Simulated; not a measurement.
**A computed series for CdSe: response to strain**

The reference is CdSe in the zinc blende structure (space group F-43m, No. 216; a = 6.082 Å). Axes: x, y, z lie along the cube axes.

Strains are applied to the cell and any free atomic positions relax; under biaxial strain the out-of-plane vector relaxes too.

Levels (PAW): PBEsol (420 eV, no spin-orbit coupling); r2SCAN (500 eV, no SOC); HSE06 (420 eV, no spin-orbit coupling).

Band gaps by level, all at the geometries relaxed with PBEsol:

```json
[
 {"case": "base", "PBEsol": "0.48 eV", "r2SCAN": "1.10 eV", "HSE06": "1.55 eV"},
 {"case": "biaxial strain −1.42 %, plane normal [110], relaxed out of plane", "PBEsol": "0.45 eV", "r2SCAN": "1.07 eV", "HSE06": "–"},
 {"case": "isotropic strain −0.30 %", "PBEsol": "0.50 eV", "r2SCAN": "1.12 eV", "HSE06": "1.57 eV"},
 {"case": "isotropic strain +1.46 %", "PBEsol": "0.40 eV", "r2SCAN": "1.00 eV", "HSE06": "1.44 eV"}
]
```

Single points use the geometry relaxed with PBEsol. No phonon test of stability was made.
